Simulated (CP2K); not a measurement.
**A short convergence ladder for Se (Pm-3m, 1 atom in the cell)**

```yaml
crystal:
  lattice:
    - [2.80213, 0.00000, 0.00000]
    - [0.00000, 2.80213, 0.00000]
    - [0.00000, 0.00000, 2.80213]
  atoms:
    - { symbol: Se, position: [0.00000, 0.00000, 0.00000] }
```

Base method: LDA (Pade form), GPW, DZVP-MOLOPT-SR-GTH basis, GTH-PADE potentials (GTH_POTENTIALS) run with CP2K.

Base settings: CUTOFF = 400 Ry; REL_CUTOFF = 50 Ry; SMEAR/METHOD = GAUSSIAN; SIGMA = 0.1 eV; KPOINTS/SCHEME = MONKHORST-PACK 8 8 8; GAMMA_CENTERED = T; XC_FUNCTIONAL = PADE; Se/BASIS_SET = DZVP-MOLOPT-SR-GTH-q6; Se/POTENTIAL = GTH-PADE-q6; METHOD = GPW.

**The size of a vacancy's supercell**

On Se (Pm-3m, 2 atoms in the cell), and larger cells.

Steps: 2 x 1 x 1 supercell, one Se atom taken out, nothing relaxed; 2 x 2 x 1 supercell, one Se atom taken out, nothing relaxed; and so on, with the mesh thinned roughly in proportion (8 points along a single cell edge, 4 along a doubled one, 3 along a tripled one). The steps thus mix the effects of cell size, cell shape and k-mesh.

Only quantities that move along the ladder and can be compared are tabulated.

```tsv
atoms	unrelaxed vacancy energy (eV)
2	0.413
4	0.671
8	1.037
12	0.902
18	0.974
27	1.292
```

Smallest size that holds the unrelaxed vacancy energy within 0.1 eV: not settled: the last two steps still differ by 0.32 eV, over half the tolerance, so the ladder does not show it.

On the base run: this is simple cubic Se, not the ambient phase, which is trigonal and built of helical chains. The starting cell comes from a database of computed structures (which also holds hypothetical and non-ambient phases and stackings), without a prior relaxation at this level. Its lattice was rescaled by up to half a per cent. Values carry the incompleteness of an atom-centred basis.
